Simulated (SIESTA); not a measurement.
```xyz
14
Lattice="3.7741 2.1790 6.0629 -3.7741 2.1790 6.0629 0.0000 -4.3579 6.0629" Properties=species:S:1:pos:R:3 pbc="T T T"
Mg     0.0000     0.0000     2.2787
Mg     0.0000     0.0000    15.9101
Sc    -1.8870    -1.0895     6.0629
Sc     1.8870    -1.0895     6.0629
Sc     0.0000     2.1790     6.0629
W      0.0000     0.0000     9.0944
S      1.7455     1.0078     7.5875
S     -1.7455    -1.0078    10.6013
S     -1.7455     1.0078     7.5875
S      1.7455    -1.0078    10.6013
S      0.0000    -2.0156     7.5875
S      0.0000     2.0156    10.6013
S      0.0000     0.0000    13.4912
S      0.0000     0.0000     4.6976
```
Moments meant for the start (each program seeds them in its own way; μB, in the order of the atoms Mg Mg Sc Sc Sc W S S S S S S S S): 0.0 0.0 0.0 0.0 0.0 1.0 0.0 0.0 0.0 0.0 0.0 0.0 0.0 0.0.

Method of the run: GGA PBEsol, numerical atomic orbitals DZP, PseudoDojo PBEsol standard norm-conserving potentials (rewritten from UPF to PSML) (SIESTA).

The set-up and first iterations of a SIESTA log for Mg₂Sc₃WS₈ (R-3m, 14 atoms in the cell):

```
reinit: Reading from file input.fdf

reinit: System Name: Mg2Sc3WS8
reinit: System Label: mg2sc3ws8

NOTE on units for spin output:
{S} is the spin magnetic moment, in units of the Bohr magneton,
assuming a g-factor for the electron spin of exactly 2.
The spin magnetic moment is then numerically equal to the charge inbalance,
in units of electrons, between the spin-up and -down channels.

coor:   Atomic-coordinates input format  =     Cartesian coordinates
coor:                                          (in Angstroms)

siesta: Atomic coordinates (Bohr) and species
siesta:     -0.00000   0.00000   4.30610  1        1
siesta:      0.00000   0.00000  30.06569  1        2
siesta:     -3.56597  -2.05881  11.45726  2        3
siesta:      3.56597  -2.05881  11.45726  2        4
siesta:      0.00000   4.11762  11.45726  2        5
siesta:      0.00000   0.00000  17.18590  3        6
siesta:      3.29855   1.90442  14.33831  4        7
   [... lines left out ...]
diag: Parallel distribution                         =     1 x     1
diag: Used triangular part                          = Lower
diag: Absolute tolerance                            =  0.100E-15
diag: Orthogonalization factor                      =  0.100E-05
diag: Memory factor                                 =  1.0000

superc: Internal auxiliary supercell:     5 x     5 x     5  =     125
superc: Number of atoms, orbitals, and projectors:   1750  24750  30750

                        Single-point calculation

superc: Internal auxiliary supercell:     5 x     5 x     5  =     125
superc: Number of atoms, orbitals, and projectors:   1750  24750  30750

outcell: Unit cell vectors (Ang):
        3.774055    2.178952    6.062923
       -3.774055    2.178952    6.062923
        0.000000   -4.357903    6.062923

outcell: Cell vector modules (Ang)   :    7.466616    7.466616    7.466616
outcell: Cell angles (23,13,12) (deg):     60.7234     60.7234     60.7234
outcell: Cell volume (Ang**3)        :    299.1501
new_DM -- step:     1
Initializing Density Matrix...

Attempting to read DM from file... Failed...
initDM: WARNING: atom 1 has a closed-shell and cannot be polarized
initDM: WARNING: atom 2 has a closed-shell and cannot be polarized
DM filled with atomic data (user-defined):

InitMesh: MESH = 72 x 72 x 72 = 373248
InitMesh: Mesh cutoff (required, used) =   300.000   378.604 Ry

stepf: Fermi-Dirac step function
        iscf     Eharris(eV)        E_KS(eV)     FreeEng(eV)     dDmax    Ef(eV) dHmax(eV)
   scf:    1   -11582.144838   -11623.963728   -11623.987640  0.859123 -2.682678 27.321205
     spin moment: {S} , |S| = {        0.0        0.0    0.52689 }     0.52689
   scf:    2   -11650.652134   -11642.204285   -11642.226228  0.383915 -3.405728  8.771902
     spin moment: {S} , |S| = {        0.0        0.0    1.18494 }     1.18494
   scf:    3   -11646.726803   -11644.866835   -11644.889729  0.033273 -3.753256  4.440823
     spin moment: {S} , |S| = {        0.0        0.0    1.38838 }     1.38838
   scf:    4   -11647.081570   -11646.399407   -11646.421232  0.046296 -4.007813  2.993035
     spin moment: {S} , |S| = {        0.0        0.0    1.50856 }     1.50856
   scf:    5   -11646.499293   -11646.536100   -11646.556148  0.042196 -3.939458  1.532888
     spin moment: {S} , |S| = {        0.0        0.0    1.61992 }     1.61992
   scf:    6   -11646.573105   -11646.603510   -11646.622061  0.014058 -4.039285  0.682413
     spin moment: {S} , |S| = {        0.0        0.0    1.78669 }     1.78669
   scf:    7   -11646.534142   -11646.612280   -11646.630086  0.046706 -3.944963  1.006487
     spin moment: {S} , |S| = {        0.0        0.0    2.01940 }     2.01940
   scf:    8   -11646.686173   -11646.666331   -11646.684781  0.009312 -4.002599  0.181540
     spin moment: {S} , |S| = {        0.0        0.0    2.08616 }     2.08616
   [... lines left out ...]
```

Task: Will this run converge, and how will it end?

Result: The run converged in 33 iterations. Its thresholds were met; that alone does not show that basis and mesh suffice. Warnings to mind: initDM: WARNING: atom 1 has a closed-shell and cannot be polarized; initDM: WARNING: atom 2 has a closed-shell and cannot be polarized. It ends on: free energy E − TS -11646.7484 eV; Fermi level (on the code's own zero) -4.04 eV; pressure -3.12 GPa; largest force (vector length) 0.458 eV/Å; size of the cell's spin moment 2.78 μB. The log goes on:

```
   scf:   23   -11646.738475   -11646.738641   -11646.748194  0.002614 -4.034913  0.021072
     spin moment: {S} , |S| = {        0.0        0.0    2.76348 }     2.76348
   [... lines left out ...]
   scf:   30   -11646.738892   -11646.738893   -11646.748378  0.000017 -4.039933  0.001019
     spin moment: {S} , |S| = {        0.0        0.0    2.78379 }     2.78379
   scf:   31   -11646.738892   -11646.738892   -11646.748378  0.000018 -4.039922  0.000801
     spin moment: {S} , |S| = {        0.0        0.0    2.78371 }     2.78371
   scf:   32   -11646.738893   -11646.738892   -11646.748378  0.000011 -4.039916  0.000646
     spin moment: {S} , |S| = {        0.0        0.0    2.78367 }     2.78367
   scf:   33   -11646.738893   -11646.738893   -11646.748378  0.000006 -4.039915  0.000534
     spin moment: {S} , |S| = {        0.0        0.0    2.78365 }     2.78365
SCF Convergence by DM+H criterion
max |DM_out - DM_in|         :     0.0000055875
max |H_out - H_in|      (eV) :     0.0005335447
SCF cycle converged after 33 iterations

Using DM_out to compute the final energy and forces

siesta: E_KS(eV) =           -11646.7389

siesta: E_KS - E_eggbox =    -11646.7389

siesta: Atomic forces (eV/Ang):
     1   -0.000000    0.000000    0.027941
     2    0.000000   -0.000000   -0.027940
     3    0.000000    0.000000    0.000000
     4   -0.000000    0.000000    0.000000
     5    0.000000   -0.000000    0.000000
     6   -0.000000    0.000000    0.000000
     7   -0.320444   -0.185009   -0.078359
     8    0.320444    0.185009    0.078359
     9    0.320444   -0.185009   -0.078359
    10   -0.320444    0.185009    0.078359
    11    0.000000    0.370018   -0.078358
    12   -0.000000   -0.370018    0.078358
    13   -0.000000   -0.000000   -0.458083
    14    0.000000    0.000000    0.458083
   [... lines left out ...]
siesta: FreeEng =    -11646.748378
siesta: Cell volume =        299.150081 Ang**3
siesta:         -31.23337902        -16.63826070  kBar
   [... lines left out ...]
     5     0.141820   10.858180    0.055591  Sc
     6     0.296889   13.703111    2.309895  W
     7    -0.223082    6.223082    0.041872  S
     8    -0.223082    6.223082    0.041872  S
     9    -0.223082    6.223082    0.041872  S
    10    -0.223082    6.223082    0.041872  S
    11    -0.223082    6.223082    0.041872  S
    12    -0.223082    6.223082    0.041872  S
    13    -0.221601    6.221601    0.000880  S
    14    -0.221601    6.221601    0.000880  S
 Total    -0.000000                2.783653
```

For comparison: a first run was changed to give this one (ElectronicTemperature: 0.1 eV → 0.03 eV), and from it to this one the free energy rises by 2.9 meV/atom, the pressure goes from -3.26 to -3.12 GPa, the largest force hardly changes (0.455 to 0.458 eV/Å) and the size of the net moment grows from 2.55 to 2.78 μB per cell.

The starting cell comes from a database of computed structures (which also holds hypothetical and non-ambient phases and stackings), without a prior relaxation at this level. With one magnetic atom in the cell only a parallel order is possible. Values carry the incompleteness of an atom-centred basis. With a pressure of about -3 GPa the cell is away from its equilibrium volume at this level.

The run was DFT, GGA PBEsol, numerical atomic orbitals DZP, PseudoDojo PBEsol standard norm-conserving potentials (rewritten from UPF to PSML). Main settings of its input:

- XC.functional = GGA
- XC.authors = PBEsol
- potentials = PseudoDojo PBEsol standard
- PAO.BasisSize = DZP
- PAO.EnergyShift = 0.01 Ry
- MeshCutoff = 300 Ry
- kgrid.MonkhorstPack = 5 5 5
- OccupationFunction = FD
- ElectronicTemperature = 0.03 eV
- Spin = polarized
- MaxSCFIterations = 150
- SCF.Mixer.Method = Broyden
